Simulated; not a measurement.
The complex Ti vacancy + Al on the Ti site in rock-salt TiN (the Ti site; Ti 3.00 Å away) and its isolated parts, neutral cells (TiN is a metal, so its defects have no separate charge states).

Level of theory: PBE, PAW (plane waves to 420 eV). Details: 64-site cell; 4×4×4 shifted k-points; no Hubbard U; energies good to tenths of an eV; the relaxation kept the symmetry of the starting site.

```json
[
 {"defect": "Ti vacancy", "charge": "0", "E_f, elements as references (eV)": "3.36"},
 {"defect": "Al on the Ti site", "charge": "0", "E_f, elements as references (eV)": "1.62"}
]
```

Question: Is the complex bound, and by how much?

Answer: The complex has E_f = 5.10 eV: 3.36 + 1.62 − (5.10) = -0.12 eV, within the error of this cell, so no clear binding.
